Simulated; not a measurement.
Periodic model of Si(100) with buckled dimers, 5 layers (cell 7.7 x 15.3 Å; k mesh 2x1x1). Geometries come from PBE-D3(BJ) (plane waves to 420 eV, PAW). The slab states were run without spin polarisation. Energies are electronic; tops by NEB or saddle search, between relaxed ends that need not be the lowest states, in a cell whose size was not tested. The saddle order is not shown.

The reaction: CH3OH, already adsorbed through its O on a Si atom, dissociates at its O-H bond, O on Si and H on Si (intradimer). Both energies are counted from this adsorbed molecule, not from the gas.

The k mesh is made denser (doubled along each surface axis, or two more points from three on) for single points on the same geometries. What does that buy, and at what cost?

The barrier goes from 0.38 eV to 0.39 eV and the reaction energy from -1.40 eV to -1.40 eV, for roughly 2.8 times the cost of a single point.
